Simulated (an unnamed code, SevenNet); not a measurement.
# Ladder of methods for the formation enthalpy of fluorite CoSi2

Reference value: -0.362 ± 0.01 eV/atom (measured, 298 K, copied from a table, unchecked, not corrected to a static lattice; as tabulated in Wang et al. (2021), doi:10.1038/s41598-021-94550-5).

| level (code) | value (eV/atom) | difference (eV/atom) |
|---|---|---|
| SevenNet-l3i5 | -0.494 | -0.132 |
| PBE (unnamed code) | -0.468 | -0.106 |
| PBEsol-D3(BJ) (unnamed code) | -0.665 | -0.303 |
| r²SCAN-D4 (unnamed code) | -0.447 | -0.085 |

Once the reference is moved by up to 0.100 eV/atom (a margin picked here for doubts on the reference and the settings, and for temperature and zero-point motion) and values within 0.010 eV/atom count as equal, the nearest can be r²SCAN-D4 (-0.085 eV/atom) or PBE (-0.106 eV/atom).

The reference isn't brought to a static lattice, while the calculations are for one, so the differences are not the levels' errors alone. Each level is taken at its own relaxed cell. K meshes differ between the levels. The unnamed code's density-functional and Hartree–Fock values are scalar-relativistic unless marked +SOC, with PAW data made under PBE.

Machine-learned potentials (SevenNet-l3i5) are trained on DFT data: a solid inside that data is no test of them.

Differences are worked out from the printed values.

The unnamed code is an electronic-structure program.
